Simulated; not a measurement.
**CdTe: alloy series**

The parent structure is CdTe in the zinc blende structure (space group F-43m, No. 216).

```xyz
2
Lattice="0.0000 3.3090 3.3090 3.3090 0.0000 3.3090 3.3090 3.3090 0.0000" Properties=species:S:1:pos:R:3 pbc="T T T"
Te     4.9635     4.9635     4.9635
Cd     0.0000     0.0000     0.0000
```

The other end (x = 1) is CdI in the zinc blende structure (space group F-43m, No. 216; a hypothetical phase, not in the database extracts checked): 49.19 Å³/atom, gap zero; this end may not be an ambient phase.

I replaces a fraction x of Te; each row is one arrangement (x, atoms in the cell, starting space group or random), fully relaxed.

All numbers come from PBE/PAW, no spin-orbit coupling.

Notes on the quantities. deviation of the volume from the linear: Vegard-type) interpolation; mixing energy: to 0.01 eV only: unlike meshes or grids; against an end that may be hypothetical.

```tsv
variant	deviation of the volume from the linear	band gap	mixing energy	density
base	–	0.59 eV	–	5.50 g/cm³
x(I) = 0.25, 8 atoms, I-42m	-0.5 %	zero	+0.02 eV/atom	5.07 g/cm³
x(I) = 0.5, 8 atoms, P-4m2	+10.7 %	0.31 eV	-0.11 eV/atom	4.21 g/cm³
x(I) = 0.5, 8 atoms, Pmn2_1	-2.4 %	zero	+0.03 eV/atom	4.78 g/cm³
x(I) = 0.667, 6 atoms, I-4m2	+13.3 %	0.52 eV	-0.14 eV/atom	3.91 g/cm³
x(I) = 0.667, 6 atoms, P3m1	+1.5 %	zero	-0.05 eV/atom	4.37 g/cm³
x(I) = 0.75, 8 atoms, P-43m	-0.4 %	zero	+0.03 eV/atom	4.34 g/cm³
```

Each cell is one ordered arrangement of few atoms, which overstates ordering effects compared with a random alloy. Spin-orbit coupling, missing from the scalar runs, can matter with I and Te. Whether these cells are dynamically stable was not tested. The final runs are not spin-polarised. An odd electron count without spin: Cd4Te3I, CdI and Cd4TeI3. Under x(I) = 0.5, 8 atoms, P-4m2, x(I) = 0.667, 6 atoms, I-4m2 and x(I) = 0.667, 6 atoms, P3m1 the cell changed shape so far that it is another structure.
